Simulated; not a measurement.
F on the 1x1 (11-20) surface of corundum (cut with top plane 3 O), one in a 1x1 cell, started at the site 'top Al'

Host crystal: corundum, with a band gap (PBE, scalar-relativistic without spin-orbit coupling).

Level of theory: PBE (plane waves to 420 eV, PAW).

Set-up: 31 atoms, 6.6 Å thick at the start under the adsorbate (thin: gaps and levels are the slab's own); mesh 4x3x1; 0.01 eV smearing; dipole correction on; 13 atoms held, the rest relaxed; no symmetry held; spin-polarised, ending with 1.0 μB a cell, mostly on surface O atoms of the top face, with a small part on the held bottom face; orders that need a larger cell were not tried, no spin-orbit, no U, no dispersion correction. The slab shows no gap over 0.04 eV on its mesh. At the end it is bonded to 2 Al. In PBE it is, or lies within 0.03 eV of, the lowest of the starts that converged.

```json
{
  "adsorption energy against ½ F2(g)": "-2.35 eV",
  "work_function_of_the_top_face": "7.52 eV",
  "change_of_the_step_from_the_bottom_to_the_top_vacuum_level_against_the_clean_slab": "0.56 eV",
  "energy_released_by_relaxation": "3.31 eV",
  "height of the binding atom over the mean of the host atoms within 0.3 Å of the top one": "0.705 Å",
  "nearest_host_atoms_of_the_binding_atom": "Al at 1.84 Å, Al at 1.90 Å, O at 2.43 Å",
  "largest_move_of_a_host_atom": "0.27 Å",
  "caution": "the clean host was not checked against rearrangement in a larger or rattled cell",
  "note": "in the relaxation the adsorbate left its starting site by 1.5 Å",
  "cost": "very roughly 30 core-minutes"
}
```

A negative adsorption energy means that the adsorbate is more stable on the surface than in its reference.
